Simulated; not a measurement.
Take B (space group R-3m, No. 166; a = 4.8983 Å, c = 12.5127 Å (hexagonal axes)) as the base.

Level of theory: DFT with r2SCAN, PAW potentials and a 500 eV plane-wave cutoff, spin-orbit coupling left out, earlier PAW set, 7 × 7 × 7 k-mesh. Conduction-band minima away from the symmetry points are located only to the spacing of this mesh.

Base values:

- Gap character = indirect, T → k = (0.286, 0.286, -0.286) in the run's primitive reciprocal basis

Modification: the cell is scaled by 0.9439 in all directions, atoms relaxed at fixed cell.

Q: What does the calculation give for the largest internal atomic displacement, gap character and energy relative to the base after the change?

A: The largest internal atomic displacement comes out as 0.037 Å; the gap character goes from indirect, T → k = (0.286, 0.286, -0.286) in the run's primitive reciprocal basis to indirect, T → k = (0.143, 0.143, 0.143) in the run's primitive reciprocal basis; the energy increases by 161 meV/atom.

The changed cell carries an imposed strain; the base is relaxed. Whether the changed cell is dynamically stable was not tested.
